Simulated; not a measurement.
**Effect of biaxial strain −2.42 %, plane normal [001], relaxed out of plane on BeTe**

The parent structure is BeTe in the zinc blende structure (space group F-43m, No. 216; a = 5.6638 Å). Axes: x, y, z lie along the cube axes.

Perturbation: compressive biaxial strain of 2.42 % in the plane normal to [001], as in epitaxy on a mismatched substrate; the out-of-plane cell vector and the atoms relax.

All numbers come from an electronic-structure code, PBE, PAW, cutoff 420 eV, spin-orbit coupling left out, earlier PAW set. Settings: 10×10×10 k-points, 0.05 eV Fermi–Dirac smearing.

The volume per atom shrinks by 0.70 Å³, from 22.71 Å³ to 22.01 Å³ and the space group changes from F-43m (No. 216) to I-4m2 (No. 119). The shortest interatomic distance falls by 0.024 Å to 2.428 Å and the energy goes up by 9.3 meV/atom. The pressure (mean of the normal stresses, compression positive) increases by 1.86 GPa, from 0.01 GPa to 1.87 GPa and the band gap shrinks by 0.25 eV, from 2.03 eV to 1.78 eV. The gap character amounts to indirect, Γ → X and the electron mass changes from 1.9 mₑ along k, 0.26 mₑ across (at X) to 1.7 mₑ along k, 0.26 mₑ across (at X). The valence-band top at Γ (three highest levels, from the VBM) becomes 0.00, 0.00, -0.25 eV (base: 0.00, 0.00, 0.00 eV) and the valley order (the lowest conduction-band minima on the path, energy above the VBM, named in the base's zone) changes from X along ⟨100⟩ 2.03 eV; L along ⟨111⟩ 3.04 eV to X along [010] 1.78 eV; X along [001] 2.07 eV; L along [111] 2.97 eV. The out-of-plane strain comes out as +1.80 % and the ratio −ε⊥/ε∥ is 0.74. The mean in-plane stress (compression positive) is +2.8 GPa.

Cost of the whole job for the changed cell (relaxation, final SCF and bands): around 40 core-seconds (rough).

Spin-orbit coupling, missing from the scalar runs, can matter with Te. Effective masses come from finite differences of ±0.01 Å⁻¹. Along k means along the line from Γ to the band edge. Whether these cells are dynamically stable was not tested. k-point labels follow each cell's own Brillouin zone.
